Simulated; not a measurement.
How far PBE and PBEsol part for CdTe, pressure 0.3 GPa

Consider CdTe in the zinc blende structure (space group F-43m, No. 216; a = 6.618 Å).

(Cell as relaxed with PBE.)

Levels (PAW): PBE (420 eV, no spin-orbit coupling); PBEsol (420 eV, no spin-orbit coupling).

Each level relaxes its own structure.

| base | PBE | PBEsol |
|---|---|---|
| volume per atom | 36.23 Å³ | 34.16 Å³ |
| lattice parameter a | 661.8 pm | 648.9 pm |
| band gap | 0.59 eV | 0.65 eV |

Now apply this change: a hydrostatic pressure of 0.3 GPa.

| quantity | PBE | PBEsol |
|---|---|---|
| shortest interatomic distance | 285.8 pm | … |
| band gap | 0.61 eV | … |
| electron mass | 0.054 mₑ (at Γ) | … |

Problem. What does PBEsol give?

Solution. 
- shortest interatomic distance, PBEsol: 280.3 pm
- band gap, PBEsol: 0.67 eV
- electron mass, PBEsol: 0.056 mₑ (at Γ)

PBE's shortest interatomic distance lies 5.5 pm above PBEsol's (1.9 %); PBE's band gap lies 0.06 eV below PBEsol's. Neither level is exact; PBEsol is the comparison here, not a measurement.

With Te present, leaving out spin-orbit coupling can change the band edges. Load acts through the strain it causes; cell and atoms are relaxed under it. Masses are band curvatures over ±0.01 Å⁻¹ around the edge. No phonon test of stability was made.
